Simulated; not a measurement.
A geometry from early in the relaxation of H on the unreconstructed (100) surface of rock-salt NbC (top plane C + Nb), one in a 2x2 cell, started at the site 'top Nb'.

```yaml
crystal:
  lattice:
    - [6.34306, 0.00000, 0.00000]
    - [0.00000, 6.34306, 0.00000]
    - [0.00000, 0.00000, 26.00000]
  atoms:
    - { symbol: C, position: [0.00000, 0.00000, 0.36941] }
    - { symbol: C, position: [0.00000, 0.50000, 0.36941] }
    - { symbol: C, position: [0.50000, 0.00000, 0.36941] }
    - { symbol: C, position: [0.50000, 0.50000, 0.36941] }
    - { symbol: Nb, position: [0.25000, 0.25000, 0.37601] }
    - { symbol: Nb, position: [0.25000, 0.75000, 0.37601] }
    - { symbol: Nb, position: [0.75000, 0.25000, 0.37601] }
    - { symbol: Nb, position: [0.75000, 0.75000, 0.37601] }
    - { symbol: C, position: [0.25000, 0.25000, 0.45496] }
    - { symbol: C, position: [0.25000, 0.75000, 0.45496] }
    - { symbol: C, position: [0.75000, 0.25000, 0.45496] }
    - { symbol: C, position: [0.75000, 0.75000, 0.45496] }
    - { symbol: Nb, position: [0.00000, 0.00000, 0.45924] }
    - { symbol: Nb, position: [0.00000, 0.50000, 0.45924] }
    - { symbol: Nb, position: [0.50000, 0.00000, 0.45924] }
    - { symbol: Nb, position: [0.50000, 0.50000, 0.45924] }
    - { symbol: C, position: [0.00000, 0.00000, 0.54504] }
    - { symbol: C, position: [0.00000, 0.50000, 0.54504] }
    - { symbol: C, position: [0.50000, 0.00000, 0.54504] }
    - { symbol: C, position: [0.50000, 0.50000, 0.54504] }
    - { symbol: Nb, position: [0.25000, 0.25000, 0.54076] }
    - { symbol: Nb, position: [0.25000, 0.75000, 0.54076] }
    - { symbol: Nb, position: [0.75000, 0.25000, 0.54076] }
    - { symbol: Nb, position: [0.75000, 0.75000, 0.54076] }
    - { symbol: C, position: [0.25000, 0.25000, 0.63059] }
    - { symbol: C, position: [0.25000, 0.75000, 0.63059] }
    - { symbol: C, position: [0.75000, 0.25000, 0.63059] }
    - { symbol: C, position: [0.75000, 0.75000, 0.63059] }
    - { symbol: Nb, position: [0.00000, 0.00000, 0.62399] }
    - { symbol: Nb, position: [0.00000, 0.50000, 0.62399] }
    - { symbol: Nb, position: [0.50000, 0.00000, 0.62399] }
    - { symbol: Nb, position: [0.50000, 0.50000, 0.62399] }
    - { symbol: H, position: [0.00000, 0.00000, 0.70059] }
```

Model: 33-atom slab, 6.8 Å thick at the start under the adsorbate (thin: gaps and levels are the slab's own), 5x5x1 mesh, Fermi-Dirac 0.1 eV, dipole correction, one frame; start symmetry kept, larger cells not searched; no spin, no spin-orbit, no U, no dispersion correction.

Which of the free atoms feel forces over three tenths of the largest in PBE, and what are they? Held atoms (counted from 1): 1, 2, 3, 4, 5, 6, 7, 8, 9, 10, 11, 12, 13, 14, 15, 16.



| atom | Fx (eV/Å) | Fy | Fz |
|---|---|---|---|
| Nb29 | 0.00 | 0.00 | 3.08 |
| C17 | 0.00 | 0.00 | -1.43 |
